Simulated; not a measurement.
# SnS2: response to strain

Consider SnS2 in the CdI2 type structure (space group P-3m1, No. 164; a = 3.6695 Å, c = 5.8076 Å; layered, stacked along the Cartesian z axis). Axes: x lies along a and z along c of the hexagonal cell.

Strains are applied to the cell and any free atomic positions relax; under biaxial strain the out-of-plane vector relaxes too.

The values are results of PBE-D3(BJ), PAW, 420 eV (spin-orbit coupling left out), earlier PAW set, not measurements.

| case | band gap | volume per atom | smallest direct gap |
|---|---|---|---|
| base | 1.27 eV | 22.57 Å³ | 1.70 eV |
| biaxial strain −4.92 %, plane normal [001], relaxed out of plane | 1.22 eV | 21.17 Å³ | 1.85 eV |
| biaxial strain −4.91 %, plane normal [001], relaxed out of plane | 1.22 eV | 21.17 Å³ | 1.86 eV |
| biaxial strain −2.67 %, plane normal [001], relaxed out of plane | 1.38 eV | 21.85 Å³ | 1.90 eV |
| biaxial strain +0.57 %, plane normal [001], relaxed out of plane | 1.20 eV | 22.71 Å³ | 1.55 eV |
| biaxial strain +1.06 %, plane normal [001], relaxed out of plane | 1.14 eV | 22.82 Å³ | 1.42 eV |
| isotropic strain −0.67 % | 1.26 eV | 22.12 Å³ | 1.79 eV |
| isotropic strain +0.35 % | 1.27 eV | 22.81 Å³ | 1.65 eV |
| uniaxial strain ε_yy = +2.74 % | 1.14 eV | 23.19 Å³ | 1.42 eV |
| uniaxial strain ε_zz = +3.53 % | 1.43 eV | 23.37 Å³ | 1.86 eV |

Whether these cells are dynamically stable was not tested.
